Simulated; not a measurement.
# (Si)13/(ZnS)3 zinc blende (110) superlattice on Si

A (110) superlattice of 13 layers of Si and 3 of ZnS (Si in the diamond structure, ZnS in zinc blende), in-plane lattice that of Si; the cell holds Si26Zn3S3.

All values below come from PBE (plane waves to 420 eV, PAW). Spin–orbit coupling is left out; PBE gaps are too small against experiment. Its k-point mesh 6×5×1, Fermi–Dirac width 0.01 eV.

The period is 30.95 Å. The in-plane lattice vector comes out as 3.869 Å. The strain of bulk ZnS held on this lattice, in plane and along the normal comes out as +0.52 and +0.44 %, then -0.33 % (for two cubic crystals the in-plane values should be equal; their difference is numerical) and the PBE gap of the superlattice over the mesh and listed points off it comes out as 0.74 eV.

```xyz
32
Lattice="3.8690 0.0000 0.0000 0.0000 5.4673 0.0000 0.0000 0.0000 30.9508" Properties=species:S:1:pos:R:3 pbc="T T T"
Si     0.0000     0.0235     0.0440
Si     1.9345     1.3711     0.0146
Si     1.9345     2.6547     1.9826
Si     0.0000     4.0173     1.9164
Si     0.0000    -0.0680     3.8599
Si     1.9345     1.2974     3.9072
Si     1.9345     2.6641     5.8322
Si     0.0000     4.0304     5.8031
Si     0.0000    -0.0695     7.7433
Si     1.9345     1.2967     7.7601
Si     1.9345     2.6644     9.6896
Si     0.0000     4.0308     9.6820
Si     0.0000    -0.0698    11.6201
Si     1.9345     1.2968    11.6201
Si     1.9345     2.6644    13.5505
Si     0.0000     4.0308    13.5582
Si     0.0000    -0.0695    15.4968
Si     1.9345     1.2967    15.4800
Si     1.9345     2.6641    17.4079
Si     0.0000     4.0304    17.4370
Si     0.0000    -0.0680    19.3803
Si     1.9345     1.2974    19.3329
Si     1.9345     2.6547    21.2576
Si     0.0000     4.0173    21.3237
Si     0.0000     0.0235    23.1962
Si     1.9345     1.3711    23.2256
Zn     1.9345     2.8829    25.0455
S      0.0000     4.3665    25.1633
Zn     0.0000     0.3629    27.0955
S      1.9345     1.6941    27.0955
Zn     1.9345     2.8829    29.1454
S      0.0000     4.3665    29.0276
```
